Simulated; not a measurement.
Take Sc in the hcp (Mg type) structure (space group P6_3/mmc, No. 194; a = 3.3295 Å, c = 5.1917 Å) as the base. Axes: x lies along a and z along c of the hexagonal cell.

Level of theory: r2SCAN/PAW, without spin-orbit coupling.

Free-standing slabs (1 atom(s) a layer) normal to the z axis with 15 Å of vacuum; in-plane cell held at bulk.

One change was made to it. Results:

```csv
quantity,base,after
shortest interatomic distance,3.230 Å,3.168 Å
band gap,zero,zero
```

**Question.** Which change produced these results?
A) 6 layers
B) 1 layer
C) 2 layers

**Answer.** A, 6 layers. For comparison, the shortest interatomic distance in the other runs: 1 layer gives 3.329 Å; 2 layers gives 3.051 Å.

Stability against distortions was not tested. All final runs are without spin polarisation.
